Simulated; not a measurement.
Structures of equal composition on the (111)B surface of 3C silicon carbide (C plane on top): (√3x√3)R30° B adatom at H3; (√3x√3)R30° B adatom at T4. The slabs share one bottom face, and each structure is named by its start. These are constructed structures in small cells; real faces may alloy, dewet or reconstruct in larger ones, and not all known structures of the face are among them. Slabs of about 11 Å with all that they carry, Fermi-Dirac smearing of 0.025 eV. Bottom of the slabs: H caps. Relaxed from the named starts with such symmetry as they have, on meshes of like density; energies extrapolated to zero smearing; no spin-orbit coupling, no U. Spin-polarised runs, if any, are marked in brackets, and their order is one that fits the cell; the others ran without spin. Where a second, spin-polarised start was run, the lower counts.

Host crystal: 3C silicon carbide, with a band gap (PBE, scalar-relativistic without spin-orbit coupling).

All values below come from HSE06, at the PBE geometry (plane waves to 420 eV, PAW).

Q: Rank these by energy per 1x1 cell (lowest first), as HSE06, at the PBE geometry gives it.

A: (√3x√3)R30° B adatom at H3 (0.000 eV), (√3x√3)R30° B adatom at T4 (0.295 eV)
